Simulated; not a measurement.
V_K in KCl (Fm-3m) (start: the K site; 64-site cell, 2×2×2 shifted sampling), charge −1. All values below come from PBE, PAW (plane waves to 420 eV).

| Quantity | Result |
|---|---|
| total energy of the defect cell | -82335.7415 eV |
| total energy of the perfect cell | -83879.2353 eV |
| μ(K) in bcc K, atoms added −1 | -1537.7836 eV |
| Δμ(K), K-rich | 0.000 eV |
| valence-band maximum on the cell's zero | 0.593 eV |
| image correction with alignment | 0.387 eV |
| Fermi level above the maximum | 3.70 eV |

Work out the formation energy.

E_f = E(defect) − E(perfect) − Σ n μ + q (E_VBM + E_F) + E_corr = 1543.494 − (1537.784) + (-4.293) + (0.387) = 1.80 eV.
